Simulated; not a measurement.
# Step by step: formation energy of the neutral 3 O_N + V_Al in AlN (wurtzite, P6₃mc)

This concerns the formation energy of the neutral 3 O_N + V_Al in AlN (wurtzite, P6₃mc). Reaction: 47 AlN (wurtzite) + 3/2 O2 (gas) → cell A + N2 (gas).

A: a supercell of 96 sites of AlN (wurtzite, P6₃mc) with one empty Al site (amid 4 N in the perfect crystal, before O takes N sites); O on a N site (3 Al at 1.84 Å); two times O on a N site (3 Al at 1.83 Å); the closest two of these centres are 2.2 Å apart, the farthest 3.6 Å; spin state with PBE: run without spin.

Setting: static, neutral cells (PAW) whose structures rest at the PBE level. The program runs with its default PAW set. Other levels take these structures. The lattices are those relaxed with PBE, so at other levels the solids can be strained, which adds to the spread. Larger cells are relaxed from a start prepared with the learned potential CHGNet, on a coarser mesh till forces fall under 0.03 eV/Å, which some starts already meet. A dispersion term (D3(BJ), or D4 for r2SCAN) was computed beside these levels and is taken off wherever the name lacks it. The PAW files were made for PBE and serve at the other functionals too. Space groups of crystals are read within 0.01 Å. Mesh and cell size may move defect energies by 0.1 eV or more. The value holds for the reservoirs listed; other chemical potentials shift it. Cell A has symmetry Pm within 0.02 Å and got no random move, so less symmetric positions, which may lie lower, weren't tried.

Total energies of the cells in eV, at zero smearing width. They compare only within one column; the weights balance every element.

```csv
cell,atoms,weight,r2SCAN,PBE+D3(BJ)
A: AlN:3 O_N + V_Al,95,+1,-44575.26529,-44399.36116
AlN (wurtzite),96,−47/48,-44566.94942,-44389.46799
N2 (gas),2,+1,-769.61785,-768.03814
O2 (gas),2,−3/2,-1131.96020,-1129.94420
```

r2SCAN: (-44575.26529) − 47/48 × (-44566.94942) + (-769.61785) − 3/2 × (-1131.96020) = -8.472 eV.

PBE+D3(BJ): (-44399.36116) − 47/48 × (-44389.46799) + (-768.03814) − 3/2 × (-1129.94420) = -7.796 eV.

What follows from the r2SCAN value: The value above is the N-rich limit, with N2 (gas) as reservoir. The host forms with -1.63 eV/atom at this level, so before it gives way to its other element Δμ(N) can go down to -1.63 × 2 = -3.26 eV (other compounds may narrow the range). The defect releases 2 N, so the formal N-poor limit, with oxygen still held at O2 gas, is -8.47 + 2 × (-3.26) = -14.99 eV. Neither limit can be reached in equilibrium: under O2 gas AlN would oxidise to Al2O3, and Al metal would burn. The negative values reflect this drive to oxidise, not a defect that forms freely in stable AlN. With Al2O3 as the limit for oxygen, the oxygen chemical potential is far lower and the formation energy higher.
